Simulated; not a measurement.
A thermal frame of LiF (rock salt), cell Li32F32, with the crystal as the starting point [in the run: it stayed crystalline; mean temperature 1010 K (target 1030 K); density 2.42 g/cm³, volume +9 % from the start crystal's; mean pressure 0.8 GPa against a target of 0], from MD with r2SCAN at 1030 K. The numbers are results of r2SCAN (plane waves, PAW), not measurements.

- plane-wave cutoff: 500 eV
- k-points: Γ only
- Fermi-Dirac width: 0.089 eV
- spin: not polarised; no spin-orbit coupling

A check of the k-sampling: on the last frame of the same run a denser mesh moved the r2SCAN forces by 0.003 eV/Å rms, the static pressure by -0.09 GPa and the free energy by -1 meV/atom.

```xyz
64
Lattice="8.2927 0.0000 0.0000 0.0000 8.2927 0.0000 0.0000 0.0000 8.2927" Properties=species:S:1:pos:R:3:forces:R:3 pbc="T T T"
Li   -0.4917   -0.5141   -0.0491  -0.490   0.063   0.060
Li   -0.3621    1.6825    1.5676   0.333  -0.038   0.892
Li    1.7603   -0.5992    1.5670  -0.197   0.319   0.807
Li    2.0092    1.1486   -0.2561  -0.126   0.889  -0.060
F     1.6911   -0.7090   -0.2569  -0.332   1.260  -0.192
F     1.8658    1.7236    1.8048  -0.407  -0.777  -0.497
F    -0.3743   -0.2317    1.7710   0.210  -0.850  -0.273
F    -0.6702    1.5414   -0.1771   0.601  -0.341  -0.729
Li   -0.6084   -0.4944    3.7678   0.091   0.399  -0.647
Li   -0.3791    1.3651    6.2676   0.128   0.878  -0.789
Li    1.4240   -0.6698    5.7828   0.559   0.429  -0.335
Li    1.5704    1.4234    3.6994  -0.455   0.214   0.123
F     1.5745   -0.5992    3.6579   0.912   1.201   0.065
F     1.4710    1.5231    5.8656   1.115  -0.972   0.222
F    -0.4098   -0.4270    5.5315  -0.308  -0.074   1.419
F    -0.3659    1.7829    3.5310  -0.005   0.079   0.047
Li   -0.3337    3.5671   -0.5605   0.097   0.410   1.020
Li   -0.7749    5.9232    1.6665   0.265  -0.584   0.021
Li    1.4768    3.9176    1.9843   0.326  -0.604  -0.803
Li    1.6065    5.8567   -0.4048   0.192  -1.204  -0.140
F     1.4885    4.0468   -0.5206   0.519  -0.222   0.319
F     1.7590    5.7779    1.7057  -0.322   0.487  -0.554
F    -0.3808    3.8773    1.5035  -0.058  -0.604   0.158
F    -0.8250    5.8889   -0.3628   2.317   0.385  -0.029
Li    0.2170    3.9080    4.2579  -1.785  -0.531   0.184
Li   -0.4309    5.9028    5.8956  -0.358  -0.071   0.190
Li    1.9673    3.7921    5.9911  -0.662  -0.061   0.335
Li    1.3535    6.0090    3.3632   1.500  -0.146   1.071
F     1.8472    3.6635    3.9138   0.502   0.127  -0.132
F     1.5367    5.8359    5.7330  -0.344  -0.421   0.258
F    -0.2397    3.3144    6.0568  -0.375   0.796  -1.472
F    -0.2305    5.8647    3.5270  -2.015  -0.598   0.536
Li    3.9326   -0.6631   -0.1641   0.115   0.013  -0.388
Li    3.6894    1.9489    2.1726  -0.136   0.025  -0.880
Li    5.5694   -0.2094    1.8399   0.966   0.060  -0.080
Li    5.6775    1.8089   -0.3059  -0.060  -1.128   0.192
F     5.8603   -0.4817   -0.0670  -0.330   0.616  -0.947
F     5.6750    1.7100    1.7406  -0.290  -0.088   0.064
F     3.9040   -0.5541    1.7104  -1.863  -0.225   0.106
F     3.7519    1.5527   -0.5172   0.115  -0.445   0.226
Li    3.6271   -0.5792    3.7287   0.362   0.471   0.104
Li    3.4805    1.4414    5.7910   0.164   0.233   0.192
Li    5.7353   -0.0582    6.2202  -0.081  -0.666  -0.448
Li    6.0160    1.9148    3.7837   0.181  -0.434   0.416
F     5.7746   -0.3413    3.6721   0.221  -0.627   0.318
F     5.8939    1.7239    5.8245   0.012  -1.350   0.056
F     3.7093   -0.6775    6.0142   0.221   1.466  -0.430
F     3.8656    1.4171    3.8459  -0.643   0.435   0.558
Li    4.0750    3.8430   -0.2435  -1.044   0.068  -0.133
Li    3.5276    5.7369    1.9691   1.119  -0.403  -0.444
Li    6.1079    3.3556    1.7746   0.301   1.947   0.256
Li    5.8065    5.7263   -0.1517  -0.669   0.070  -0.349
F     5.8247    3.4741   -0.5796   0.061   1.224   1.513
F     5.7455    5.6298    1.6642  -0.332  -0.013   0.538
F     3.4139    3.8223    1.7608   1.036  -0.269  -0.034
F     3.9940    5.8048   -0.5252  -0.443  -0.647   0.304
Li    3.7941    3.7378    4.0648   0.055   0.184  -0.248
Li    4.0910    5.9324    5.7372  -0.067  -0.528   0.609
Li    5.7852    3.4542    5.9921   0.272   0.958  -0.955
Li    5.6543    5.8765    3.8285   0.862  -0.384  -0.253
F     5.8809    3.9183    3.8797  -0.621  -1.039  -0.331
F     6.0277    5.6112    5.8422  -0.666   0.426  -0.474
F     3.7462    3.4636    5.9697   0.215   0.464  -0.528
F     3.8553    5.8595    3.8009  -0.462  -0.252   0.390
```

```yaml
free energy on this k-sampling (the code's own zero, not an all-electron total): -32577.5 eV
static pressure (no kinetic part): -0.47 GPa
rms_force_component: 0.646 eV/Å
largest_force: 2.35 eV/Å on atom 24
Kohn-Sham gap at the supercell's Γ point: 7.97 eV
```

Static stress tensor (GPa, compression positive):
```
 0.03  -0.11  -0.18
-0.11  -0.66   0.15
-0.18   0.15  -0.77
```
